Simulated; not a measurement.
## (Pb,Sn)Se: PbSnSe2

A 32-atom cell of (Pb,Sn)Se started in the rock salt structure, site fractions Pb 0.500, Sn 0.500, short-range order -0.08 in the first shell of the mixed sites (0 is random, a negative value favours unlike neighbours), space group C2/m at the end, one random arrangement of Pb and Sn, repeated periodically, that happens to have this symmetry.

The mixing enthalpy is taken against the end members in the rock salt type (which need not be the stable form of SnSe), relaxed in the same cell and mesh, with SnSe held in the symmetric form, which may not be a minimum.

Method: PBE (plane waves to 420 eV, PAW). Scalar-relativistic, without spin–orbit coupling; with elements this heavy it can move edges by tenths of an eV. Its k-point mesh 3×3×3, Fermi–Dirac width 0.01 eV.

* **volume per atom**: 29.00 Å³
* **Se–Sn bonds**: 3.054 Å on average, from 3.028 to 3.081 (48)
* **Pb–Se bonds**: 3.091 Å on average, from 3.072 to 3.117 (48)
* **mixing enthalpy per site of the mixed sublattice**: 8 meV
* **departure of the mean lattice parameter from Vegard's line**: under 0.15 %, inside the noise of the relaxations
* **PBE gap over the mesh and listed points off it**: closed or nearly so

```xyz
32
Lattice="-6.1446 6.1437 6.1457 6.1426 -6.1436 6.1436 6.1466 6.1456 -6.1456" Properties=species:S:1:pos:R:3 pbc="T T T"
Sn     6.1456     3.0811    -3.0655
Sn     6.1522     0.0088    -0.0011
Pb     6.1436    -3.0714     3.0712
Sn     3.0815     6.1532    -3.0809
Sn    -0.0076    -0.0001     0.0078
Pb     3.0785     3.0724    -0.0001
Pb     3.0661     0.0009     3.0714
Sn     6.1522     3.0735     3.0636
Sn     3.0631    -3.0799     6.1522
Pb     0.0010     6.1448     0.0002
Sn    -0.0076     3.0646     3.0725
Pb     3.0732     6.1455     3.0769
Sn    -0.0010    -0.0078     6.1368
Pb     3.0714     3.0779     6.1445
Pb    -3.0714     6.1391     3.0725
Pb    -3.0732     3.0715     6.1401
Se     3.0330    -0.0385     6.1440
Se    -3.0723     3.0359     3.0369
Se     3.1116     6.1450    -0.0395
Se    -0.0008     3.0718     6.1070
Se     3.0723     3.0726     3.0716
Se    -0.0012    -0.0377     9.2164
Se     0.0012     9.2547     0.0006
Se     3.0723     0.0007    -0.0003
Se     0.0008     6.1452     3.1100
Se     3.0330    -3.0717     3.1109
Se     9.2169     0.0375     0.0345
Se    -0.0384     3.0343     0.0381
Se     3.1116     3.1119    -3.0727
Se    -0.0357     0.0002     3.0722
Se     6.1804     3.0732    -0.0008
Se     6.1831     0.0391     3.0333
```
